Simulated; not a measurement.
Consider a 24-atom cell of (Hf,Zr,Ce)OO started in the polar orthorhombic (Pca2_1) structure, site fractions Hf 0.250, Zr 0.625, Ce 0.125, short-range order -0.12 among the nearest mixed sites of the first mixed sublattice (0 is random, a negative value favours unlike neighbours), space group P1 at the end. Its start:

```yaml
crystal:
  lattice:
    - [-0.01047, 5.13562, 5.16356]
    - [-0.00660, -5.16459, 5.19237]
    - [5.36815, -5.15212, 0.00556]
  atoms:
    - { symbol: Ce, position: [0.25578, 0.97789, 0.02347] }
    - { symbol: Zr, position: [0.76882, 0.47350, 0.03091] }
    - { symbol: Hf, position: [0.21973, 0.52085, 0.96746] }
    - { symbol: Zr, position: [0.71771, 0.02023, 0.96757] }
    - { symbol: Zr, position: [0.73982, 0.00664, 0.46737] }
    - { symbol: Zr, position: [0.23688, 0.49869, 0.47007] }
    - { symbol: Zr, position: [0.75159, 0.49403, 0.53078] }
    - { symbol: Hf, position: [0.25241, 0.98173, 0.53409] }
    - { symbol: O, position: [0.40958, 0.98284, 0.37323] }
    - { symbol: O, position: [0.90971, 0.46252, 0.37374] }
    - { symbol: O, position: [0.22990, 0.65894, 0.63392] }
    - { symbol: O, position: [0.74555, 0.15275, 0.64729] }
    - { symbol: O, position: [0.53718, 0.33907, 0.13108] }
    - { symbol: O, position: [0.03126, 0.82547, 0.14091] }
    - { symbol: O, position: [0.08764, 0.31512, 0.85820] }
    - { symbol: O, position: [0.58625, 0.79029, 0.86955] }
    - { symbol: O, position: [0.83905, 0.65382, 0.73080] }
    - { symbol: O, position: [0.34441, 0.14713, 0.71818] }
    - { symbol: O, position: [0.90160, 0.09428, 0.26853] }
    - { symbol: O, position: [0.39817, 0.58379, 0.27072] }
    - { symbol: O, position: [0.11203, 0.87105, 0.76019] }
    - { symbol: O, position: [0.61300, 0.37736, 0.76934] }
    - { symbol: O, position: [0.63920, 0.85645, 0.24017] }
    - { symbol: O, position: [0.12475, 0.36754, 0.22243] }
```

Methods: PBE (plane waves to 420 eV, PAW); PBE with spin-orbit coupling (plane waves to 420 eV, PAW); HSE06 (plane waves to 420 eV, PAW). Geometries and values that name no level are of the first. Values not marked SOC have no spin–orbit coupling; the runs are not spin-polarised; PBE gaps are too small against experiment; cerium has no Hubbard term. Its k-point mesh 4×4×4, Fermi–Dirac width 0.01 eV. HSE06 ran on meshes of its own (3×3×3); its edges and gaps are taken over the mesh and over extra points off it, mostly where PBE has its edges.

Task: Predict the alloy's volume, bond lengths and gap.

Result: 
- volume per atom: 11.88 Å³
- O–Zr bonds (within 1.22 times the sum of covalent radii): 2.185 Å on average, from 2.047 to 2.331 (35)
- Hf–O bonds (within 1.22 times the sum of covalent radii): 2.175 Å on average, from 2.022 to 2.405 (14)
- Ce–O bonds (within 1.22 times the sum of covalent radii): 2.385 Å on average, from 2.156 to 2.933 (8)
- PBE gap over the mesh and listed points off it: 1.82 eV
- HSE06 gap (3×3×3 mesh): 3.58 eV
- PBE+SOC gap over the mesh and listed points off it: 1.70 eV
